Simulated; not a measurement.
Electronic density of states of amorphous In$_{9}$Ga$_{9}$Zn$_{9}$O$_{39}$W, density 5.97 g/cm³, on a 2×2×2 Γ-centred mesh with a Gaussian width of 0.1 eV; energies count from the Fermi level, whose place inside the gap is arbitrary. Cell and mesh are small, so fine structure isn't converged. Computed with PBE, scalar-relativistic without spin-orbit coupling (plane waves to 420 eV, PAW). Sampling: a 2×2×2 Γ-centred mesh; Fermi-Dirac width 0.02 eV; no spin polarisation. At PBE the levels at the filled edge of the gap are localised (band-tail or defect states).

It comes from a melt-quench run on a machine-learned potential (CHGNet), relaxed afterwards by DFT. O atoms were pushed apart under 1.9 Å during the dynamics, to hinder bonds among them. The hot cell started wider than the set density and was brought back towards it in steps. It is the lowest in DFT energy of 2 quenches. It is a model cell: composition and starting density were chosen by hand, and all elements were melted together. No dispersion term was used. Its density started from a set value of 5.97 and ended at 5.97 g/cm³. The simulated quench (nominally 210 K/ps over its main leg) is rapid and tends to freeze in more defects than a deposited or slowly cooled glass has. Values belong to this one cell and scatter from quench to quench. The volume was held where the preparation left it and the shape relaxed, at a PBE pressure of 1.5 GPa. Stress components on the final sampling reach 1.5 GPa.

(E - EF (eV), states/(eV atom)): (-12.00, 0.00); (-11.90, 0.00); (-11.80, 0.00); (-11.70, 0.00); (-11.60, 0.00); (-11.50, 0.00); (-11.40, 0.00); (-11.30, 0.00); (-11.20, 0.00); (-11.10, 0.00); (-11.00, 0.00); (-10.90, 0.00); (-10.80, 0.00); (-10.70, 0.00); (-10.60, 0.00); (-10.50, 0.00); (-10.40, 0.00); (-10.30, 0.00); (-10.20, 0.00); (-10.10, 0.00); (-10.00, 0.00); (-9.90, 0.00); (-9.80, 0.00); (-9.70, 0.00); (-9.60, 0.00); (-9.50, 0.00); (-9.40, 0.00); (-9.30, 0.00); (-9.20, 0.00); (-9.10, 0.00); (-9.00, 0.00); (-8.90, 0.00); (-8.80, 0.00); (-8.70, 0.00); (-8.60, 0.00); (-8.50, 0.00); (-8.40, 0.00); (-8.30, 0.00); (-8.20, 0.00); (-8.10, 0.00); (-8.00, 0.00); (-7.90, 0.00); (-7.80, 0.00); (-7.70, 0.00); (-7.60, 0.00); (-7.50, 0.00); (-7.40, 0.01); (-7.30, 0.10); (-7.20, 0.16); (-7.10, 0.15); (-7.00, 0.22); (-6.90, 0.24); (-6.80, 0.30); (-6.70, 0.30); (-6.60, 0.33); (-6.50, 0.37); (-6.40, 0.39); (-6.30, 0.39); (-6.20, 0.45); (-6.10, 0.54); (-6.00, 0.60); (-5.90, 0.68); (-5.80, 0.81); (-5.70, 0.94); (-5.60, 1.09); (-5.50, 1.25); (-5.40, 1.34); (-5.30, 1.32); (-5.20, 1.33); (-5.10, 1.37); (-5.00, 1.22); (-4.90, 1.03); (-4.80, 0.97); (-4.70, 0.89); (-4.60, 0.75); (-4.50, 0.69); (-4.40, 0.69); (-4.30, 0.69); (-4.20, 0.67); (-4.10, 0.65); (-4.00, 0.63); (-3.90, 0.56); (-3.80, 0.59); (-3.70, 0.63); (-3.60, 0.63); (-3.50, 0.61); (-3.40, 0.57); (-3.30, 0.62); (-3.20, 0.67); (-3.10, 0.66); (-3.00, 0.69); (-2.90, 0.72); (-2.80, 0.70); (-2.70, 0.72); (-2.60, 0.72); (-2.50, 0.72); (-2.40, 0.75); (-2.30, 0.77); (-2.20, 0.82); (-2.10, 0.81); (-2.00, 0.78); (-1.90, 0.82); (-1.80, 0.83); (-1.70, 0.84); (-1.60, 0.89); (-1.50, 0.92); (-1.40, 0.96); (-1.30, 1.01); (-1.20, 0.99); (-1.10, 0.89); (-1.00, 0.78); (-0.90, 0.64); (-0.80, 0.64); (-0.70, 0.46); (-0.60, 0.24); (-0.50, 0.13); (-0.40, 0.02); (-0.30, 0.00); (-0.20, 0.00); (-0.10, 0.00); (0.00, 0.00); (0.10, 0.00); (0.20, 0.00); (0.30, 0.00); (0.40, 0.01); (0.50, 0.02); (0.60, 0.01); (0.70, 0.00); (0.80, 0.00); (0.90, 0.00); (1.00, 0.00); (1.10, 0.00); (1.20, 0.00); (1.30, 0.00); (1.40, 0.02); (1.50, 0.05); (1.60, 0.04); (1.70, 0.03); (1.80, 0.04); (1.90, 0.07); (2.00, 0.07); (2.10, 0.03); (2.20, 0.04); (2.30, 0.08); (2.40, 0.15); (2.50, 0.20); (2.60, 0.15); (2.70, 0.08); (2.80, 0.14); (2.90, 0.19); (3.00, 0.14); (3.10, 0.12); (3.20, 0.12); (3.30, 0.11); (3.40, 0.14); (3.50, 0.16); (3.60, 0.17); (3.70, 0.14); (3.80, 0.17); (3.90, 0.18); (4.00, 0.19); (4.10, 0.20); (4.20, 0.24); (4.30, 0.22); (4.40, 0.25); (4.50, 0.27); (4.60, 0.28); (4.70, 0.26); (4.80, 0.25); (4.90, 0.25); (5.00, 0.27); (5.10, 0.32); (5.20, 0.30); (5.30, 0.28); (5.40, 0.26); (5.50, 0.22); (5.60, 0.24); (5.70, 0.29); (5.80, 0.28); (5.90, 0.31); (6.00, 0.35); (6.10, 0.33); (6.20, 0.34); (6.30, 0.33); (6.40, 0.29); (6.50, 0.27); (6.60, 0.32); (6.70, 0.34); (6.80, 0.27); (6.90, 0.31); (7.00, 0.36); (7.10, 0.38); (7.20, 0.32); (7.30, 0.30); (7.40, 0.32); (7.50, 0.35); (7.60, 0.31)

The level gap on this mesh is 1.04 eV; the broadening fills part of it in the curve. The small lone peak near 0.5 eV is the bottom of the conduction band at Γ, not a separate gap state: the band rises steeply away from Γ, and the empty stretch above the peak comes from the coarse mesh.
